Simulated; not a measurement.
Input:

```xyz
8
Lattice="6.0148 0.0000 0.0000 -3.0074 5.2090 0.0000 0.0000 0.0000 10.3565" Properties=species:S:1:pos:R:3 pbc="T T T"
Sb     0.0000     3.4726     2.5891
Sb     3.0074     1.7363     7.7674
K      0.0000     0.0000     2.5891
K      0.0000     0.0000     7.7674
K      0.0000     3.4726     6.0328
K      3.0074     1.7363     0.8545
K      0.0000     3.4726     9.5020
K      3.0074     1.7363     4.3238
```

No spin polarisation.

Computed with PBEsol/PAW, no spin-orbit coupling. Settings: 9×9×5 k-points, 0.05 eV Fermi–Dirac smearing.

Question: What band gap does the calculation give?

Answer: 0.47 eV.

Question: What pressure (mean of the normal stresses, compression positive) does the calculation give?

Answer: 0.41 GPa.

Question: Estimate the smallest direct gap.

Answer: 0.48 eV.

With Sb present, leaving out spin-orbit coupling can change the band edges. The cells carry an imposed strain or load. No phonon test of stability was made. The cell was made from K3Sb (space group P6_3/mmc, No. 194) by this change: uniaxial strain ε_zz = −3.00 %.
